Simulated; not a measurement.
Consider CdSe in the zinc blende structure (space group F-43m, No. 216; a = 6.1964 Å). Axes: x, y, z lie along the cube axes.

All numbers come from plane-wave PAW DFT at the PBE level (unnamed code 420 eV), no spin-orbit coupling.

Base values:

| Property | Result |
|---|---|
| Pressure | -0.01 GPa |

Modification: biaxial strain +1.67 %, plane normal [111], relaxed out of plane (Cartesian); in-plane vectors clamped, the third vector and the atoms free.

**Question.** Estimate the effect on the pressure and out-of-plane strain.

**Answer.** The pressure (mean of the normal stresses, compression positive) shrinks by 0.84 GPa, from -0.01 GPa to -0.85 GPa; the out-of-plane strain amounts to -1.36 %.

Stability against distortions was not tested.
